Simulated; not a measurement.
**wurtzite BeO: the defect O vacancy + O interstitial (second shell)**

These are PBE, PAW (plane waves to 420 eV) values and carry that method's errors. A 3×2×2 supercell of 96 sites was used; the energies come from a 2×2×2 shifted sampling of its zone. Sites at the start: the O site; void 3.48 Å away. Finite-size and sampling errors can reach tenths of an eV here.  Spin–orbit coupling is left out. Each state is the lowest found from its start.

Formation energies E_f are those of the neutral cell. No atoms are exchanged, so E_f doesn't depend on chemical potentials.

The name describes the start. In the lower state a neighbouring O atom moved onto the emptied site and the added O took that atom's place: vacancy and interstitial recombined, and 1.34 eV is the energy of the distorted lattice left behind, not of the pair. In the upper state the site stays empty and the added O is bound to a lattice O at 1.40 Å. The 9.67 eV between them thus comes from different structures, not from spin.

```json
[
 {"charge": "0", "moment (μB)": "0.0", "largest move off a lattice site (Å)": "2.71", "E_f, elements in their reference phases (eV)": "1.34", "above the lowest state (eV)": "0.00"},
 {"charge": "0", "moment (μB)": "not spin-polarised", "largest move off a lattice site (Å)": "0.66", "E_f, elements in their reference phases (eV)": "11.00", "above the lowest state (eV)": "9.67"}
]
```

Starting moments that weren't kept: charge 0 began with 2 μB and ended with 0.0.

Flagged in the runs: a host whose relaxation on this sampling wasn't shown to rest.
